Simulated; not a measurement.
Starting geometry of a relaxation of a model of amorphous Sn30O60, as a machine-learned potential (CHGNet) and a short ab initio anneal left it, thermal displacements included (the thermostat lags, so the frame can be far hotter than the set 300 K). It is a model cell: composition and starting density were chosen by hand, and all elements were melted together.

```
CELL_PARAMETERS angstrom
     10.77765     0.00000     0.00000
      0.00000    10.77765     0.00000
      0.00000     0.00000    10.77765
ATOMIC_POSITIONS crystal
  Sn 0.05909 0.68986 0.44142
  Sn 0.37805 0.24752 0.03988
  Sn 0.91312 0.50920 0.26275
  Sn 0.76375 0.66429 0.84493
  Sn 0.05910 0.74624 0.81558
  Sn 0.24370 0.72971 0.20672
  Sn 0.59066 0.56036 0.07107
  Sn 0.52258 0.44378 0.75543
  Sn 0.35396 0.61581 0.54472
  Sn 0.55521 0.88899 0.66624
  Sn 0.87927 0.20086 0.41546
  Sn 0.42312 0.44996 0.30717
  Sn 0.19066 0.23356 0.50171
  Sn 0.11476 0.28052 0.18415
  Sn 0.04579 0.95945 0.32002
  Sn 0.21265 0.98678 0.99481
  Sn 0.85618 0.88794 0.61062
  Sn 0.52681 0.21372 0.49541
  Sn 0.62355 0.68512 0.41145
  Sn 0.87440 0.36556 0.93109
  Sn 0.03533 0.11390 0.77997
  Sn 0.67694 0.25880 0.18673
  Sn 0.72455 0.19692 0.70020
  Sn 0.56252 0.97971 0.21861
  Sn 0.85509 0.49609 0.60069
  Sn 0.34273 0.92843 0.43531
  Sn 0.79043 0.78370 0.11484
  Sn 0.39186 0.10646 0.76470
  Sn 0.34715 0.66540 0.87653
  Sn 0.87672 0.05007 0.07503
  O  0.71496 0.15311 0.50223
  O  0.71802 0.96043 0.07463
  O  0.98288 0.40926 0.11191
  O  0.66600 0.56700 0.70409
  O  0.85183 0.32264 0.60140
  O  0.73614 0.10034 0.26980
  O  0.71133 0.83952 0.78916
  O  0.93378 0.03403 0.45410
  O  0.80546 0.36535 0.32430
  O  0.16718 0.89934 0.14423
  O  0.34736 0.21406 0.61224
  O  0.94710 0.83350 0.43722
  O  0.58962 0.31984 0.64787
  O  0.19649 0.05183 0.41047
  O  0.34844 0.65153 0.07612
  O  0.00430 0.12820 0.20621
  O  0.00767 0.27572 0.84968
  O  0.99252 0.49472 0.44562
  O  0.47412 0.74858 0.77217
  O  0.91199 0.91050 0.19425
  O  0.46814 0.52647 0.91609
  O  0.05003 0.29503 0.35984
  O  0.02523 0.02895 0.96326
  O  0.69094 0.84075 0.53692
  O  0.92489 0.69903 0.65654
  O  0.25806 0.84410 0.86899
  O  0.70109 0.32875 0.82349
  O  0.52820 0.60179 0.23833
  O  0.21175 0.07045 0.79723
  O  0.20510 0.16401 0.06789
  O  0.19094 0.81881 0.36786
  O  0.34552 0.51482 0.70932
  O  0.49767 0.53284 0.48365
  O  0.85683 0.07429 0.73549
  O  0.29654 0.36376 0.16932
  O  0.82069 0.21998 0.05047
  O  0.38230 0.96128 0.63209
  O  0.65694 0.81178 0.26452
  O  0.15918 0.62250 0.90482
  O  0.26544 0.58950 0.35042
  O  0.40154 0.88814 0.24496
  O  0.05787 0.18378 0.60423
  O  0.40374 0.05176 0.96182
  O  0.03287 0.65250 0.26604
  O  0.17444 0.66887 0.58591
  O  0.43979 0.78155 0.49101
  O  0.02677 0.90253 0.71586
  O  0.78663 0.61761 0.21375
  O  0.90550 0.50985 0.78966
  O  0.51942 0.15129 0.14773
  O  0.76270 0.58861 0.47151
  O  0.57650 0.06753 0.71212
  O  0.55546 0.37778 0.09058
  O  0.90096 0.76500 0.95158
  O  0.48412 0.05341 0.38923
  O  0.29855 0.35242 0.41223
  O  0.55171 0.32963 0.34645
  O  0.76841 0.51485 0.98552
  O  0.43227 0.28272 0.85924
  O  0.64771 0.72721 0.99447
```

All values below come from PBE, scalar-relativistic without spin-orbit coupling (plane waves to 420 eV, PAW). Sampling: the zone centre alone; Fermi-Dirac width 0.02 eV; no spin polarisation. The cell may change its volume and shape.

Bonds are counted up to Sn-Sn 3.06 Å, Sn-O 2.58 Å, O-O 1.58 Å. Two cations that share two anions don't count as bonded, nor two that share one unless they lie closer than Sn-Sn 2.97 Å.

### Question
What does the relaxation do?

### Answer
The energy falls by 143 meV/atom in 14 steps, and the largest force component goes from 4.11 to 0.029 eV/Å. Self-consistency was reached. The volume changes by -0.5 %, to 1245.8 Å³ (the energy change holds a step of up to some meV/atom where a fresh plane-wave basis is taken at the new cell). Stress components of up to 0.0 GPa stay. Mean coordination at one set of cut-offs (metal atoms count anions alone where O, N, F or Cl are present): Sn 5.77 to 5.93, O 2.88 to 2.97.

### Question
How do the atoms move (Å, apart from the cell's own change and a common shift)?

### Answer

```tsv
atom	dx	dy	dz
O33	0.52	0.26	0.41
O69	-0.13	-0.27	-0.57
O56	-0.49	-0.19	0.31
Sn9	0.20	0.19	0.54
O86	0.35	-0.13	0.44
O49	-0.37	-0.18	-0.29
O72	0.04	0.32	0.37
O41	0.02	-0.45	-0.17
Sn20	-0.29	-0.03	-0.38
O47	-0.14	-0.24	0.35
Sn1	0.40	-0.10	0.13
O35	-0.16	0.02	-0.37
O74	0.32	0.26	0.00
O64	-0.21	-0.12	-0.32
Sn18	-0.28	0.17	-0.21
Sn23	-0.15	-0.03	-0.36
O81	0.08	0.01	-0.38
O43	-0.28	-0.04	-0.26
O75	0.15	0.20	0.26
Sn2	0.29	-0.20	0.05
Sn30	-0.04	0.23	0.26
O42	0.22	-0.13	0.23
O39	0.10	-0.09	-0.31
O31	-0.30	0.01	-0.16
Sn6	0.20	0.24	0.11
O52	0.22	-0.04	0.25
O48	0.04	0.28	0.17
O78	0.11	0.00	-0.31
O57	-0.14	-0.28	-0.05
Sn29	-0.25	-0.13	0.15
O66	-0.23	0.22	-0.04
Sn12	-0.24	0.14	0.16
O84	0.06	-0.23	-0.20
O61	0.14	0.15	0.23
O53	-0.27	-0.14	-0.04
Sn8	0.02	-0.23	0.19
Sn3	0.11	0.21	0.17
O88	-0.18	-0.07	-0.21
O37	0.00	-0.11	-0.26
O79	-0.06	-0.16	-0.22
O59	-0.14	0.09	0.22
O65	0.18	-0.07	0.18
O40	0.09	0.15	0.20
Sn21	-0.21	-0.15	-0.03
O62	0.16	-0.16	0.12
O76	0.24	-0.04	-0.01
O55	-0.17	-0.01	0.18
Sn25	-0.16	0.16	-0.07
Sn11	-0.13	0.15	-0.13
O70	0.14	0.19	0.03
O71	0.14	-0.11	0.14
Sn24	0.21	0.01	0.07
O67	-0.06	-0.20	0.05
O73	-0.15	-0.08	-0.13
Sn14	0.11	0.11	0.14
Sn16	-0.17	0.10	-0.05
O36	0.03	0.14	-0.14
O45	0.00	0.20	-0.04
Sn22	-0.07	0.18	0.03
O38	-0.01	0.20	-0.01
Sn26	0.11	0.11	0.11
Sn19	-0.04	0.04	-0.18
O44	0.14	0.11	-0.08
O60	0.13	0.13	0.04
Sn10	0.01	-0.18	0.05
O46	-0.04	0.11	0.14
Sn5	0.04	0.03	-0.17
O82	-0.06	-0.09	0.14
O87	-0.02	0.07	-0.16
O58	0.03	-0.16	0.05
O89	-0.15	-0.08	0.01
O68	0.13	0.08	0.04
O63	-0.01	0.12	-0.08
Sn13	-0.03	-0.14	0.03
O51	0.08	0.10	0.05
O54	0.00	0.10	-0.10
O83	-0.01	-0.09	-0.10
O80	0.08	-0.11	-0.02
Sn27	0.11	0.02	-0.07
O34	0.00	-0.12	0.03
Sn4	0.03	-0.05	-0.11
O90	0.05	-0.07	0.06
Sn28	-0.10	-0.03	0.00
O85	0.08	0.06	0.00
O77	-0.04	0.09	-0.05
O32	-0.02	-0.06	-0.08
Sn17	0.04	-0.08	0.04
Sn7	-0.05	-0.04	-0.06
O50	0.06	-0.03	-0.01
Sn15	0.01	-0.01	0.05
```
